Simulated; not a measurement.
A calculation on GePd₂ (P-62m, No. 189; structure not from a measured cell) returned lattice constant a 6.751 Å, lattice parameter c 3.377 Å, equilibrium volume per atom 14.81 Å³/atom.

Problem. Which level of theory produced these numbers?
(A) r²SCAN+rVV10
(B) PBE-D3(BJ)
(C) PBE
(D) r²SCAN-D4

Solution. B, PBE-D3(BJ)

The others give: PBE 6.780 Å, 3.485 Å, 15.42 Å³/atom; r²SCAN-D4 6.681 Å, 3.469 Å, 14.90 Å³/atom; r²SCAN+rVV10 6.677 Å, 3.462 Å, 14.85 Å³/atom.

Unless a cell is named, each level is at its own relaxed cell (PBE 15.42, PBE-D3(BJ) 14.81, r²SCAN-D4 14.90, r²SCAN+rVV10 14.85 Å³/atom).

The crystal itself was run without spin with r²SCAN-D4, r²SCAN+rVV10; a magnetic state was not tried in these runs.

Caveats: the relaxation could not lower the start's symmetry, so the cell can be a saddle point above a distorted one (PBE, r²SCAN-D4, r²SCAN+rVV10, PBE-D3(BJ)). The program's density-functional and Hartree–Fock values are scalar-relativistic unless marked +SOC, with PAW data made under PBE.
